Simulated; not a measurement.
A 48-atom cell of As on the P site in phosphorene, charge 0, off equilibrium (a step of a relaxation). Computed with PBE, PAW (plane waves to 420 eV). 2×2×1 shifted k-points, no spin polarisation. The relaxation began from host sites, with small random moves.

```
48
Lattice="13.210 0.000 0.000 0.000 13.890 0.000 0.000 0.000 20.000" Properties=species:S:1:pos:R:3 pbc="T T T"
As    -0.001     0.377    11.109
P      1.703     1.931    11.098
P      1.667     2.711     8.970
P      0.018     4.188     8.954
P      0.000     5.048    11.053
P      1.657     6.529    11.051
P      1.660     7.353     8.938
P      0.002     8.835     8.921
P     -0.004     9.692    11.014
P      1.656    11.146    11.025
P      1.665    11.948     8.912
P      0.005    13.444     8.879
P      3.348     0.426    11.081
P      4.985     1.942    11.082
P      4.954     2.718     8.958
P      3.318     4.219     8.951
P      3.314     5.042    11.061
P      4.960     6.528    11.060
P      4.963     7.359     8.947
P      3.306     8.844     8.941
P      3.297     9.671    11.051
P      4.948    11.159    11.058
P      4.962    11.978     8.945
P      3.293    13.444     8.963
P      6.603     0.421    11.070
P      8.231     1.929    11.091
P      8.248     2.716     8.967
P      6.605     4.210     8.964
P      6.604     5.035    11.071
P      8.253     6.533    11.068
P      8.247     7.358     8.951
P      6.606     8.854     8.953
P      6.605     9.669    11.060
P      8.257    11.163    11.062
P      8.251    11.989     8.956
P      6.599    13.475     8.957
P      9.867     0.390    11.075
P     11.502     1.906    11.081
P     11.548     2.723     8.973
P      9.903     4.204     8.967
P      9.903     5.050    11.065
P     11.553     6.535    11.057
P     11.552     7.352     8.947
P      9.902     8.839     8.948
P      9.917     9.680    11.056
P     11.568    11.171    11.005
P     11.529    11.936     8.887
P      9.903    13.469     8.957
```

Q: Which atoms (counted from 1) feel the largest forces, and how much energy is released by the end of this relaxation?

A: 
```csv
atom,Fx,Fy,Fz,size (eV/Å)
As1,0.08,-0.73,0.37,0.83
P38,-0.39,0.37,0.00,0.54
P2,0.36,0.24,-0.15,0.45
P26,0.21,-0.36,-0.17,0.45
P47,0.17,0.40,0.09,0.45
P14,-0.19,-0.32,-0.14,0.40
```
Relaxation lowers the energy by 0.10 eV.
